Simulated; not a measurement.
Input and output of a dielectric-response calculation for SnSe (P4/nmm, 4 atoms in the cell).

Level of theory: LDA (PW92), default PAW files made with PBE (plane waves).

```
SnSe
1.0
    4.29819     0.00000     0.00000
    0.00000     4.29819     0.00000
    0.00000     0.00000    11.02366
Sn Se
2 2
Direct
  0.50000   0.00000   0.37223
  0.00000   0.50000   0.62777
  0.50000   0.00000   0.61604
  0.00000   0.50000   0.38396
```

Reference input (self-consistent single point, DFT, LDA (PW92), plane waves, default PAW files made with PBE): basis.ecutwfc = 420 eV; kpoints.mp_grid.grid = 6 6 3; hamiltonian.xc = lda; hamiltonian.pseudopotentials = {kind: paw} (the program's default PAW files); scf.occupations.method = fermi_dirac; scf.occupations.width = 0.05 eV. This run's input differs from it in these lines:

Input:
```diff
@@ -14,3 +14,3 @@
 kpoints:
-  mp_grid: { grid: [6, 6, 3] }
+  mp_grid: { grid: [11, 11, 5] }
 hamiltonian:
@@ -19,7 +19,5 @@
 scf:
-  occupations: { method: fermi_dirac, width: 0.05 }
-output:
-  forces: true
-  eigenvalues: true
-  stress: true
+  occupations: { method: fixed }
+dielectric:
+  field_mesh: kpoints
```

Output, abridged:

```
SCF iter   1: F=—  HF=-22526.718713 eV  |F-HF|=—  |Δ(HF+E_count)|=         —  Δρ=3.95e-3  dr2=2.91e-2  ethr=1.77e-3  ⟨swp⟩=5.0  Hψ=20643  notcnv=0  defer=622
all-band conjugate gradients solve this SCF's bands
preconditioner: auto → Resta (q_TF=auto, 2.226 Å⁻¹)
SCF iter   2: F=—  HF=-22526.707827 eV  |F-HF|=—  |Δ(HF+E_count)|=   1.09e-2  Δρ=1.84e-3  dr2=5.03e-3  ethr=4.85e-5  ⟨swp⟩=2.3  Hψ=8853  notcnv=0  defer=666
   [... lines left out ...]
SCF iter   7: F=—  HF=-22526.706434 eV  |F-HF|=—  |Δ(HF+E_count)|=   1.01e-7  Δρ=5.07e-6  dr2=3.81e-8  ethr=5.77e-10  ⟨swp⟩=2.0  Hψ=9138  notcnv=0  defer=297
SCF iter   8: F=—  HF=-22526.706434 eV  |F-HF|=—  |Δ(HF+E_count)|=   2.29e-9  Δρ=6.43e-7  dr2=7.75e-10  ethr=6.34e-11  ⟨swp⟩=2.0  Hψ=9138  notcnv=0  defer=297
SCF iter   9: F=—  HF=-22526.706434 eV  |F-HF|=—  |Δ(HF+E_count)|=  1.64e-10  Δρ=2.70e-7  dr2=1.29e-10  ethr=1.00e-12  ⟨swp⟩=10.6  Hψ=26861  notcnv=0
SCF iter  10: F=-22526.706434 eV  HF=-22526.706434 eV  |F-HF|=3.27e-11  |Δ(HF+E_count)|=  7.64e-11  Δρ=7.61e-8  dr2=8.84e-12  ethr=1.00e-12  ⟨swp⟩=3.0  Hψ=14221  notcnv=0
SCF 1 converged in 10 iterations: F = -22526.706434 eV  dr2 = 8.84e-12
DFPT response loops at Γ: preconditioner auto → none (the input reference at scf.mixing.eps_inf says where Resta's filter doesn't serve); β = 0.50 …
   [... lines left out ...]
WARN: field response: the 11×11×5 k-mesh looks too coarse for the field response at k = (0.0000, 0.3636, 0.4000), direct gap 1.095 eV …
Free energy (F): -22526.706434 eV
Fermi energy:    2.253483 eV
   [... lines left out ...]
        -0.00000   -5.51544    0.00000
        -0.00000    0.00000   -0.45050
    site 3:
        -5.51544   -0.00000    0.00000
         0.00000   -5.51544    0.00000
         0.00000    0.00000   -0.45050
  Z* charge neutrality: 1.441e-5 e pre-enforcement
  k-mesh period / interband length: 47.3 Å / 4.62 Å = 10.24 at k = (0.0000, 0.3636, 0.4000), direct gap 1.095 eV — UNDER 14: by this measure the k-mesh is too coarse for the response
```

The run converged in 10 iterations. 

Summary of the result:
| Property | Value |
|---|---|
| Free energy E − TS (on the zero of these files) | -22526.7064 eV |
| Top of the valence band (on the code's own zero) | 2.25 eV |
| Gap on the k-point mesh | 1.08 eV |
| ε∞ at this k-point mesh, which may be far from converged in small-gap cells (xx, yy, zz) | 16.2, 16.2, 1.98 |
| Born charges at this mesh (mean of the diagonal, e) | Sn 3.83, Sn 3.83, Se -3.83, Se -3.83 |

The starting cell comes from a database of computed structures (which also holds hypothetical and non-ambient phases and stackings), without a prior relaxation at this level. Its lattice was rescaled by up to half a per cent. The cell holds a single thin SnSe layer with a wide empty gap to its next image along c, unlike the orthorhombic (Pnma) ground state of bulk SnSe. ε∞ is that of layer and empty space together, so it depends on the length of c.

Cost on one core of a shared machine: roughly 8 min.
